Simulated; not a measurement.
Consider Ti (space group P6/mmm, No. 191; a = 4.568 Å, c = 2.826 Å; a cell from a computed database, its experimental status unchecked; relaxed with 0.1 eV smearing). Axes: x lies along a and z along c of the hexagonal cell.

Computed with DFT with r2SCAN, PAW potentials and a 500 eV plane-wave cutoff, no spin-orbit coupling, earlier PAW set.

One thing is altered: the cell is stretched by 1.98 % along y with no lateral relaxation, atoms relaxed at fixed cell.

Problem. How does this affect the stress and energy relative to the base?

Solution. The stress (xx, yy, zz, yz, xz, xy; compression positive) comes out as (-1.6, -3.9, -1.0, 0.0, 0.0, 0.0) GPa; the energy grows by 4.2 meV/atom.

The cells carry an imposed strain or load. No phonon test of stability was made. The final runs are not spin-polarised. This is not the structure that Ti has at room temperature and ambient pressure.
